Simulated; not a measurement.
Abridged output:

```
Relaxation: its limit of steps is 50 (relax.max_steps)
Pseudopotential: Zr, paw, valence charge 12
Pseudopotential: S, paw, valence charge 6
Crystal: 3 atoms, lattice volume = 58.543 Å³
Basis set: ecut = 420 eV, 1139 PW (Γ), exchange–correlation on 60×60×60 points (8 copies of the dense FFT grid, shifted against one another)
Bands: 16, of which v1, the nominal top of the filled ones, is band 12 counted from 1 (11 counted from 0)
Symmetry: 16 space group operations
k-points: 196 of 2197
Functional: x = pbesol(κ = 0.804, μ = 0.12345679012345678), c = pbesol(β = 0.046)
SCF iter   1: F=—  HF=-5902.446702 eV  |F-HF|=—  |Δ(HF+E_count)|=         —  Δρ=5.04e-3  dr2=1.38e-2  ethr=1.77e-3  ⟨swp⟩=5.9  Hψ=17312  notcnv=0
SCF iter   2: F=—  HF=-5902.445221 eV  |F-HF|=—  |Δ(HF+E_count)|=   1.48e-3  Δρ=2.97e-3  dr2=5.79e-3  ethr=5.76e-5  ⟨swp⟩=1.2  Hψ=4763  notcnv=0
SCF 1 converged in 8 iterations: F = -5902.445707 eV  dr2 = 1.34e-10
relax step   1: F+E_penalty+E_count = -5902.44570730 eV  Δ(F+E_penalty+E_count) = +0.000e0 eV  max|allowed force component| = 4.163e-17 eV/Å  Δτ_max = 0.0000 Å  (8 SCF iters, accepted)
SCF converged after 8 iterations
Free energy (F): -5902.445707 eV
Internal energy: -5902.440953 eV  (E = F + TS)
E sigma→0 (E₀):  -5902.443330 eV
Entropy (-TS):   -0.004754 eV (-1.585 meV/atom)
Fermi energy:    10.534877 eV
--- Forces (eV/Å), atoms counted from 1 ---
  atom   1  Zr     0.00000000     0.00000000     0.00000000
  atom   2  S     -0.00000000     0.00000000     0.00000000
  atom   3  S      0.00000000    -0.00000000    -0.00000000
--- Stress (GPa, compression-positive) ---
        0.784782       0.000000      -0.000000
        0.000000       0.784782      -0.000000
       -0.000000      -0.000000       2.549345
  P = ⅓ Tr σ = 1.3730 GPa (13.730 kbar)
--- Relaxed structure (1 steps of the walk, 1 accepted, 0 SCFs on fresh bases) ---
  atoms:
    - { symbol: Zr, position: [0.0, 0.0, 0.0] }
    - { symbol: S, position: [0.25, 0.25, 0.24999999999999994] }
    - { symbol: S, position: [0.75, 0.75, 0.7499999999999998] }
```

Task: What was computed, and what are the main results?

Result: ZrS₂ in a hypothetical fluorite-type structure (the known material is layered), compressed by 1.2% along z, which lowers its symmetry to space group I4/mmm, No. 139; 3 atoms in the cell, whose shape and volume were held fixed, with PBEsol, without spin-orbit coupling. The last SCF converged to F = -5902.445707 eV, or -1967.4819 eV per atom, at a pressure of 1.37 GPa. The total energy compares only with runs of the same code, potentials and settings.

Each relaxation kept the symmetry of its starting cell; stability was not tested.

Keys are those of the program.
